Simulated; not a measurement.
Reference: SrO (Fm-3m), PBE, rigid bands (plane waves, PAW, scalar-relativistic); axes and stresses refer to this cell.

```
SrO
1.0
    0.00000     2.56121     2.56121
    2.56121     0.00000     2.56121
    2.56121     2.56121     0.00000
Sr O
1 1
Direct
  0.00000   0.00000   0.00000
  0.50000   0.50000   0.50000
```

* **electron conductivity mass**: 0.52 mₑ
* **hole conductivity mass**: 1.36 mₑ
* **Seebeck coefficient, p-type 1e19 cm⁻³**: 534 μV/K

```
Change                                                       electron conductivity mass  hole conductivity mass  Seebeck coefficient, p-type 1e19 cm⁻³
-----------------------------------------------------------  --------------------------  ----------------------  -------------------------------------
biaxial stress in (001) of -3.6 GPa (compression positive)                      0.53 mₑ                 1.09 mₑ                               476 μV/K
biaxial stress in (111) of -7.2 GPa (compression positive)                      0.54 mₑ                     ___                               391 μV/K
hydrostatic pressure of -1.8 GPa (compression positive)                             ___                 1.39 mₑ                               523 μV/K
hydrostatic pressure of -3.6 GPa (compression positive)                         0.53 mₑ                 1.43 mₑ                               514 μV/K
hydrostatic pressure of -5.4 GPa (compression positive)                         0.54 mₑ                 1.47 mₑ                               508 μV/K
uniaxial stress along [001] of 9 GPa (compression positive)                     0.52 mₑ                     ___                                    ___
```

### Question
Some entries are withheld; supply them.

### Answer

- biaxial stress in (111) of -7.2 GPa (compression positive), hole conductivity mass: 1.50 mₑ
- hydrostatic pressure of -1.8 GPa (compression positive), electron conductivity mass: 0.52 mₑ
- uniaxial stress along [001] of 9 GPa (compression positive), hole conductivity mass: 1.01 mₑ
- uniaxial stress along [001] of 9 GPa (compression positive), Seebeck coefficient, p-type 1e19 cm⁻³: 492 μV/K

Masses are for dilute carriers at 300 K, harmonic means over directions unless an axis is named. Seebeck coefficients are for the stated density at 300 K, with one relaxation time for all states and whether or not that doping can be reached. Spin-orbit coupling is left out unless a row names it. Cells were relaxed with PBEsol, and the bands computed on them with PBE. Stresses and pressures are the targets of the PBEsol relaxation.  The structure type is held under load, also where the real crystal would transform.
